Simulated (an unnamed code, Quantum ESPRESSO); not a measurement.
Code comparison for K2S (Fm-3m, 3 atoms in the cell)

Zone-centre phonon calculation.

```
K2S
1.0
    0.00000     3.67654     3.67654
    3.67654     0.00000     3.67654
    3.67654     3.67654     0.00000
K S
2 1
Cartesian
  5.51481   5.51481   5.51481
  1.83827   1.83827   1.83827
  0.00000   0.00000   0.00000
```

Shared settings, as the unnamed code writes them: kpoints.mp_grid.grid = 4 4 4; scf.occupations.method = fermi_dirac; scf.occupations.width = 0.01 eV. Potentials and cutoffs stand in the table.

```
code                                                       model  highest zone-centre frequency, without LO-TO term (cm⁻¹)   cutoff
----------------  ----------------------------------------------  --------------------------------------------------------  -------
Quantum ESPRESSO  PBE, GBRV 1.5 ultrasoft (PBE) pseudopotentials                                                       169    40 Ry
unnamed                                   PBE, default PAW files                                                       170  default
```

The spread over the programs that give each value: highest zone-centre frequency, without LO-TO term within 1.0 cm⁻¹.

The starting cell comes from a database of computed structures (which also holds hypothetical and non-ambient phases and stackings), without a prior relaxation at this level. Its lattice was rescaled by a random factor within 2.5 % of one.

Keys are those of the unnamed code.
